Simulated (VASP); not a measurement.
# Li2O: stress against strain

Li2O (antifluorite, Fm-3m, 8.218 Å³/atom and stress up to 0.01 GPa in the relaxed cell, cube axes along x, y and z) under an equal strain ε along x and y, with z held. PBE in VASP (plane waves, PAW), 600 eV, 12×12×12 Γ-centred mesh, Gaussian smearing 0.05 eV; ions are relaxed, or left where forces stay under 0.02 eV/Å, within the symmetry of each cell. Stress is positive for a compressed cell.

Here s stands for strain and y for stress xx.

```
strain (%)  stress xx (GPa)
----------  ---------------
-3.00                     ?
-1.50                  3.60
-1.00                  2.35
-0.50                  1.15
0.00                   0.00
0.50                  -1.11
1.00                  -2.17
1.50                  -3.19
```

Problem. Using a straight line, estimate the missing y at s = -3.00 from the other rows, showing the fit.

Solution. Means: s 0, y 0.090. About the means, the sum of products is -15.835 and the sum of squares of s is 7.0000; the slope is their ratio. Least squares gives y = 0.090 - 2.2621·s. Residuals (row less fit): 0.117, -0.002, -0.071, -0.090, -0.069, 0.002, 0.113; standard error 0.094 (degrees of freedom: 5). The slope gives the elastic constants C11 + C12 = 226 ± 4 GPa (± standard error of the fit, which holds the terms cut off). At the withheld row, y = 0.090 - 2.2621 × (-3.0) = 6.876 GPa. The calculation gives 7.65 GPa, 0.774 GPa above the prediction (7.1 % of the range of y in the table). The row lies outside the fitted rows, so this is an extrapolation. From the scatter of the fitted rows alone, a prediction at this place has a standard error of 0.147 GPa, so the miss is 5.3 times that.

A polynomial of degree 2 through the 12 other runs of the series gives 7.61 there, so most of the miss is curvature that the fit leaves out. Rows are the converged runs of the series near zero and its far end, less any whose ions stayed unrelaxed beside relaxed ones; series whose fitted rows scatter by over a few per cent of the range, as at a crossing or softening among them, aren't shown in this form. Most that stay on the fit to the last digits aren't either.
